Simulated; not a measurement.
## Cr_W (monolayer 1H WSe2 host)

Computed with PBE, PAW (plane waves to 420 eV). Details: 48-site cell; 3×3×1 Γ-centred k-points; start: the W site; no spin–orbit coupling; no Hubbard U; energies good to tenths of an eV.

Neighbours after relaxation, in Å: of the Cr atom: Se 2.46, Se 2.46, Se 2.46, Se 2.46, Se 2.46, Se 2.46.

| charge | moment (μB) | point group | largest move off a lattice site (Å) |
|---|---|---|---|
| 0 | not spin-polarised | D3h | 0.08 |

Point groups are those of the whole cell at tolerances of 0.03 and 0.1 Å ("near" where only the looser one holds); none is given for unsettled states.

All states together cost around 80 core-minutes (rough).
